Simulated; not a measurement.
CsCl-type SrO (model structure): properties by level of theory

```json
[
 {"level (code)": "LDA", "lattice constant a (Å)": "___", "enthalpy of formation (eV/atom)": "___"},
 {"level (code)": "PBE-D3(BJ)", "lattice constant a (Å)": "___", "enthalpy of formation (eV/atom)": "___"},
 {"level (code)": "PBE-D4", "lattice constant a (Å)": "3.111", "enthalpy of formation (eV/atom)": "-2.418"}
]
```

Question: What belongs in the gaps?

Answer: 
- LDA, lattice constant a (Å): 3.040
- LDA, enthalpy of formation (eV/atom): -2.732
- PBE-D3(BJ), lattice constant a (Å): 3.100
- PBE-D3(BJ), enthalpy of formation (eV/atom): -2.481

Caveats: a distance lies near a switch of the dispersion term, which can move the cell (PBE-D4). The program's density-functional and Hartree–Fock values are scalar-relativistic unless marked +SOC, with PAW data made under PBE.

The computed numbers hold no vibrational or temperature effects.

A model structure was made by putting elements into a prototype or built by hand; it is no filed structure, need not be a known phase, and can be a saddle point held by its symmetry.
